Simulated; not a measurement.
zinc blende GaAs, (001) cell, strained to AlAs +3.0% (held in plane at the lattice of AlAs strained by +3 %): strain +2.71 and +2.71 % in plane, -2.29 % along the normal after relaxing.

```yaml
crystal:
  lattice:
    - [4.17276, 0.00000, 0.00000]
    - [0.00000, 4.17276, 0.00000]
    - [0.00000, 0.00000, 5.61388]
  atoms:
    - { symbol: Ga, position: [0.00000, 0.00000, 0.00000] }
    - { symbol: As, position: [0.50000, 0.00000, 0.25000] }
    - { symbol: Ga, position: [0.50000, 0.50000, 0.50000] }
    - { symbol: As, position: [0.00000, 0.50000, 0.75000] }
```

Methods: PBE (plane waves to 420 eV, PAW); r2SCAN (plane waves to 500 eV, PAW); PBE with spin-orbit coupling (plane waves to 420 eV, PAW); HSE06 (plane waves to 420 eV, PAW); HSE06 with spin-orbit coupling (plane waves to 420 eV, PAW). Geometries and values that name no level are of the first. Values not marked SOC have no spin–orbit coupling; PBE gaps are too small against experiment. Its k-point mesh 8×8×6, Fermi–Dirac width 0.01 eV. HSE06 ran on meshes of its own (5×5×4, 4×4×3); its edges and gaps are taken over the mesh and over extra points off it, mostly where PBE has its edges.

All levels ran on one geometry.

| level | mesh | gap (eV) | valence edge over the mean potential (eV) | conduction edge (eV) |
|---|---|---|---|---|
| PBE | 8×8×6 | under 0.05 | – | – |
| r2SCAN | 8×8×6 | 0.21 | 1.30 | 1.51 |
| HSE06 | 5×5×4 | 0.55 | 1.17 | 1.72 |
| PBE+SOC | 8×8×6 | under 0.05 | – | – |
| HSE06+SOC | 4×4×3 | 0.50 | 1.24 | 1.74 |
